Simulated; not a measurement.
Results of PBEsol-D3(BJ) (plane waves, PAW) for KCSN (Pbcm, No. 57).

Run with plane-wave cutoff 520 eV, 6×6×6 k mesh, Fermi–Dirac smearing 0.01 eV, scalar-relativistic PAW data made under PBE.

The cell is scaled about its equilibrium volume:

Shape and atoms are relaxed at each volume.

| V (Å³/atom) | P (GPa) | direct gap at Γ (eV) | smallest gap on the k mesh (eV) |
|---|---|---|---|
| 18.744 | 0.61 | 3.866 | 3.820 |
| 19.135 | 0.21 | 3.901 | 3.844 |
| 19.525 | -0.01 | 3.944 | 3.871 |
| 19.916 | -0.07 | 3.992 | 3.899 |
| 20.306 | -0.38 | 4.023 | 3.920 |

The fundamental gap (3.87 eV at the equilibrium volume, with added k points) lies elsewhere than Γ–Γ.

Note: the volume lies 9 % below that of the published cell.
